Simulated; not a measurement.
**Ti2SnC, pressure series**

Consider Ti₂SnC (space group P6_3/mmc, No. 194; a cell from a computed database, its experimental status unchecked).

```
Ti2SnC
1.0
    3.13824     0.00000     0.00000
   -1.56912     2.71779     0.00000
    0.00000     0.00000    13.63905
Ti Sn C
4 2 2
Direct
  0.33333   0.66667   0.08109
  0.66667   0.33333   0.91891
  0.66667   0.33333   0.58109
  0.33333   0.66667   0.41891
  0.33333   0.66667   0.75000
  0.66667   0.33333   0.25000
  0.00000   0.00000   0.00000
  0.00000   0.00000   0.50000
```

Cell and atoms are relaxed at each pressure.

The values are results of PBEsol (PAW, no spin-orbit coupling), not measurements.

```tsv
variant	c/a ratio	volume per atom
base	4.346	14.54 Å³
pressure 0.3 GPa	4.346	14.51 Å³
pressure 0.7 GPa	4.346	(withheld)
pressure 1.5 GPa	4.345	(withheld)
pressure 3 GPa	4.345	14.26 Å³
```

Problem. What belongs in the blanks?

Solution. 
- pressure 0.7 GPa, volume per atom: 14.47 Å³
- pressure 1.5 GPa, volume per atom: 14.40 Å³

Load acts through the strain it causes; cell and atoms are relaxed under it. Stability against distortions was not tested. The final runs are not spin-polarised.
